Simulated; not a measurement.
```yaml
crystal:
  lattice:
    - [3.84598, 0.00000, 0.00000]
    - [-1.92299, 3.33072, 0.00000]
    - [0.00000, 0.00000, 75.60684]
  atoms:
    - { symbol: Zn, position: [0.00000, 0.00000, 0.00006] }
    - { symbol: S, position: [0.00000, 0.00000, 0.03129] }
    - { symbol: Zn, position: [0.66667, 0.33333, 0.04170] }
    - { symbol: S, position: [0.66667, 0.33333, 0.07287] }
    - { symbol: Zn, position: [0.33333, 0.66667, 0.08334] }
    - { symbol: S, position: [0.33333, 0.66667, 0.11456] }
    - { symbol: Zn, position: [0.66667, 0.33333, 0.12504] }
    - { symbol: S, position: [0.66667, 0.33333, 0.15626] }
    - { symbol: Zn, position: [0.33333, 0.66667, 0.16667] }
    - { symbol: S, position: [0.33333, 0.66667, 0.19784] }
    - { symbol: Zn, position: [0.00000, 0.00000, 0.20831] }
    - { symbol: S, position: [0.00000, 0.00000, 0.23953] }
    - { symbol: Zn, position: [0.33333, 0.66667, 0.25001] }
    - { symbol: S, position: [0.33333, 0.66667, 0.28123] }
    - { symbol: Zn, position: [0.00000, 0.00000, 0.29170] }
    - { symbol: S, position: [0.00000, 0.00000, 0.32292] }
    - { symbol: Zn, position: [0.33333, 0.66667, 0.33340] }
    - { symbol: S, position: [0.33333, 0.66667, 0.36462] }
    - { symbol: Zn, position: [0.00000, 0.00000, 0.37503] }
    - { symbol: S, position: [0.00000, 0.00000, 0.40620] }
    - { symbol: Zn, position: [0.66667, 0.33333, 0.41667] }
    - { symbol: S, position: [0.66667, 0.33333, 0.44790] }
    - { symbol: Zn, position: [0.00000, 0.00000, 0.45837] }
    - { symbol: S, position: [0.00000, 0.00000, 0.48959] }
    - { symbol: Zn, position: [0.66667, 0.33333, 0.50001] }
    - { symbol: S, position: [0.66667, 0.33333, 0.53118] }
    - { symbol: Zn, position: [0.33333, 0.66667, 0.54164] }
    - { symbol: S, position: [0.33333, 0.66667, 0.57287] }
    - { symbol: Zn, position: [0.66667, 0.33333, 0.58334] }
    - { symbol: S, position: [0.66667, 0.33333, 0.61456] }
    - { symbol: Zn, position: [0.33333, 0.66667, 0.62503] }
    - { symbol: S, position: [0.33333, 0.66667, 0.65625] }
    - { symbol: Zn, position: [0.66667, 0.33333, 0.66673] }
    - { symbol: S, position: [0.66667, 0.33333, 0.69795] }
    - { symbol: Zn, position: [0.33333, 0.66667, 0.70837] }
    - { symbol: S, position: [0.33333, 0.66667, 0.73954] }
    - { symbol: Zn, position: [0.00000, 0.00000, 0.75000] }
    - { symbol: S, position: [0.00000, 0.00000, 0.78123] }
    - { symbol: Zn, position: [0.33333, 0.66667, 0.79171] }
    - { symbol: S, position: [0.33333, 0.66667, 0.82293] }
    - { symbol: Zn, position: [0.00000, 0.00000, 0.83334] }
    - { symbol: S, position: [0.00000, 0.00000, 0.86451] }
    - { symbol: Zn, position: [0.66667, 0.33333, 0.87497] }
    - { symbol: S, position: [0.66667, 0.33333, 0.90620] }
    - { symbol: Zn, position: [0.00000, 0.00000, 0.91668] }
    - { symbol: S, position: [0.00000, 0.00000, 0.94789] }
    - { symbol: Zn, position: [0.66667, 0.33333, 0.95837] }
    - { symbol: S, position: [0.66667, 0.33333, 0.98959] }
```

Calculation: PBE (plane waves to 420 eV, PAW). Scalar-relativistic, without spin–orbit coupling; PBE gaps are too small against experiment. Its k-point mesh 9×9×1, Fermi–Dirac width 0.01 eV.

Problem. Which polytype is this, and how does it compare with the cubic form?

Solution. ZnS 24R (hchhchhh), stacking ACBCBABABACACBCBCBABACAC, hexagonality 75 %, space group R3m (a stacking that need not occur in nature); +2.1 meV/atom against 3C, layer spacing over a = 0.8191 (ideal 0.8165).
